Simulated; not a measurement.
Start from Si in the diamond structure (space group Fd-3m, No. 227).

```
Si
1.0
    0.00000     2.71688     2.71688
    2.71688     0.00000     2.71688
    2.71688     2.71688     0.00000
Si
2
Direct
  0.50000   0.50000   0.50000
  0.75000   0.75000   0.75000
```

Levels (PAW): PBEsol (420 eV, scalar-relativistic without spin-orbit coupling); HSE06 (420 eV, spin-orbit coupling left out).

Its gap is 0.47 eV with PBEsol and 1.13 eV with HSE06.

Now apply this change: a fraction x = 0.5 of the Si sites is given to Ge, ordered in a cell of 8 atoms (starting symmetry Pmma) and fully relaxed.

With PBEsol the gap becomes 0.29 eV.

If the HSE06 correction stayed the same, what would the HSE06 gap be, and what does the HSE06 run give?

A rigid correction of +0.66 eV gives 0.95 eV. The HSE06 run gives 0.91 eV, so the correction itself changes by -0.04 eV.

Single points use the geometry relaxed with PBEsol. HSE06 gaps are upper bounds (no full band path). Each cell is one ordered arrangement of few atoms, which overstates ordering effects compared with a random alloy. Whether these cells are dynamically stable was not tested. The zero or small gap of SiGe and Ge can change with the level of theory.
